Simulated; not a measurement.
A periodic model of amorphous W30N20:

```
W3N2
1.0
    8.59944     0.00000     0.00000
    0.00000     8.59944     0.00000
    0.00000     0.00000     8.59944
W N
30 20
Direct
  0.55060   0.47814   0.36299
  0.97345   0.71030   0.65210
  0.30086   0.82585   0.55289
  0.64407   0.87113   0.59432
  0.32385   0.49860   0.63652
  0.32654   0.24989   0.85794
  0.33872   0.25774   0.20153
  0.81320   0.13817   0.36703
  0.80929   0.93638   0.90210
  0.85972   0.44317   0.49978
  0.34492   0.71151   0.21406
  0.48500   0.01320   0.36428
  0.65107   0.76485   0.21849
  0.98033   0.70278   0.28764
  0.74633   0.25575   0.93103
  0.16060   0.98098   0.29898
  0.09446   0.83479   0.01623
  0.50532   0.74485   0.91546
  0.39546   0.00289   0.05012
  0.53765   0.46559   0.03839
  0.57803   0.22323   0.59835
  0.83632   0.60640   0.95238
  0.04740   0.15019   0.02398
  0.24382   0.18122   0.53513
  0.01688   0.35560   0.77173
  0.65646   0.54151   0.70946
  0.87819   0.40625   0.17748
  0.16973   0.46655   0.35886
  0.06613   0.02444   0.71667
  0.16860   0.49518   0.01456
  0.78186   0.32106   0.69914
  0.48628   0.39383   0.77382
  0.04438   0.58302   0.83240
  0.61150   0.91849   0.02951
  0.47584   0.71076   0.68342
  0.08401   0.80758   0.45884
  0.86961   0.79335   0.08865
  0.10681   0.32923   0.18010
  0.11014   0.38437   0.56210
  0.77263   0.57442   0.32352
  0.85821   0.91568   0.67589
  0.28263   0.69955   0.97600
  0.02508   0.10120   0.45838
  0.82526   0.16608   0.14005
  0.72799   0.91844   0.37420
  0.35406   0.60935   0.43051
  0.21903   0.01517   0.89196
  0.56710   0.23869   0.35373
  0.43675   0.02251   0.60180
  0.51031   0.21874   0.01729
```

Computed with PBE, scalar-relativistic without spin-orbit coupling (plane waves to 420 eV, PAW). Neutral PBE cell, relaxed on one k-point at (1/4, 1/4, 1/4); sampling for pressure, energy and levels, without further relaxation: a 2×2×2 Γ-centred mesh; Fermi-Dirac width 0.1 eV; no spin polarisation. The usual formal charges leave 120 electrons over, so the level spacing at the Fermi energy parts defect or band states and needn't be the band gap.

A CHGNet melt-quench gave the starting glass, which DFT then relaxed. N atoms were pushed apart under 1.9 Å during the dynamics, to hinder bonds among them. The hot cell started wider than the set density and was brought back towards it in steps. It is the lowest in DFT energy of 2 quenches. It is a model cell: composition and starting density were chosen by hand, and all elements were melted together. No dispersion term was used. Its density started from a set value of 17.31 and ended at 15.13 g/cm³. The simulated quench (nominally 450 K/ps over its main leg) is rapid and tends to freeze in more defects than a deposited or slowly cooled glass has. Values belong to this one cell and scatter from quench to quench. The volume was free in the relaxation, at fixed shape.

Give the pressure, the energy against reference phases and the spacing of the highest filled and lowest empty levels.


```json
{
 "Pressure on a 2×2×2 Γ-centred mesh": "0.19 GPa",
 "Largest force and stress component on that mesh (the relaxation ran on one k-point at (1/4, 1/4, 1/4))": "0.44 eV/Å and 4.6 GPa",
 "Energy relative to W2N3 (Cm) + bcc W (lowest mix at this level among the phases computed, not always the ambient ones)": "0.371 eV/atom",
 "Level spacing at the Fermi energy on a 2×2×2 Γ-centred mesh (PBE)": "within the smearing (under twice its width)"
}
```

Bonds are counted up to W-W 3.04 Å, W-N 2.52 Å, N-N 1.70 Å. Two cations that share two anions don't count as bonded, nor two that share one unless they lie closer than W-W 2.95 Å.
